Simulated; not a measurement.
A structure of LaScO3 (GdFeO3-type perovskite start, 20-atom cell) (held in this type by symmetry, stable or not) off equilibrium:

```
CELL_PARAMETERS angstrom
      0.00000     0.00000     5.68506
      5.80353     0.00000     0.00000
      0.00000     8.10226     0.00000
ATOMIC_POSITIONS crystal
  La 0.00695 0.53138 0.25000
  La 0.99305 0.46862 0.75000
  La 0.50695 0.96862 0.75000
  La 0.49305 0.03138 0.25000
  Sc 0.00000 0.00000 0.00000
  Sc 0.50000 0.50000 0.00000
  Sc 0.50000 0.50000 0.50000
  Sc 0.00000 0.00000 0.50000
  O  0.21435 0.28545 0.46083
  O  0.78565 0.71455 0.53917
  O  0.71435 0.21455 0.53917
  O  0.28565 0.78545 0.46083
  O  0.28565 0.78545 0.03917
  O  0.71435 0.21455 0.96083
  O  0.78565 0.71455 0.96083
  O  0.21435 0.28545 0.03917
  O  0.92581 0.98137 0.25000
  O  0.07419 0.01863 0.75000
  O  0.42581 0.51863 0.75000
  O  0.57419 0.48137 0.25000
```

These are PBE (plane waves to 420 eV, PAW) values and carry that method's errors. Spin–orbit coupling is left out. Its k-point mesh 4×4×3, Fermi–Dirac width 0.01 eV.

**Question.** What forces act on the atoms (eV/Å, in the order given), and what is the pressure?

**Answer.** 
```json
[
 {"atom": "La1", "Fx": "0.056", "Fy": "0.000", "Fz": "0.010"},
 {"atom": "La2", "Fx": "-0.056", "Fy": "0.000", "Fz": "-0.010"},
 {"atom": "La3", "Fx": "-0.056", "Fy": "0.000", "Fz": "0.010"},
 {"atom": "La4", "Fx": "0.056", "Fy": "0.000", "Fz": "-0.010"},
 {"atom": "Sc5", "Fx": "0.000", "Fy": "0.000", "Fz": "0.000"},
 {"atom": "Sc6", "Fx": "0.000", "Fy": "0.000", "Fz": "0.000"},
 {"atom": "Sc7", "Fx": "0.000", "Fy": "0.000", "Fz": "0.000"},
 {"atom": "Sc8", "Fx": "0.000", "Fy": "0.000", "Fz": "0.000"},
 {"atom": "O9", "Fx": "0.311", "Fy": "-0.524", "Fz": "-0.280"},
 {"atom": "O10", "Fx": "-0.311", "Fy": "0.524", "Fz": "0.280"},
 {"atom": "O11", "Fx": "-0.311", "Fy": "0.524", "Fz": "-0.280"},
 {"atom": "O12", "Fx": "0.311", "Fy": "-0.524", "Fz": "0.280"},
 {"atom": "O13", "Fx": "0.311", "Fy": "0.524", "Fz": "0.280"},
 {"atom": "O14", "Fx": "-0.311", "Fy": "-0.524", "Fz": "-0.280"},
 {"atom": "O15", "Fx": "-0.311", "Fy": "-0.524", "Fz": "0.280"},
 {"atom": "O16", "Fx": "0.311", "Fy": "0.524", "Fz": "-0.280"},
 {"atom": "O17", "Fx": "-0.258", "Fy": "0.000", "Fz": "-0.671"},
 {"atom": "O18", "Fx": "0.258", "Fy": "0.000", "Fz": "0.671"},
 {"atom": "O19", "Fx": "0.258", "Fy": "0.000", "Fz": "-0.671"},
 {"atom": "O20", "Fx": "-0.258", "Fy": "0.000", "Fz": "0.671"}
]
```

Pressure: 0.90 GPa.
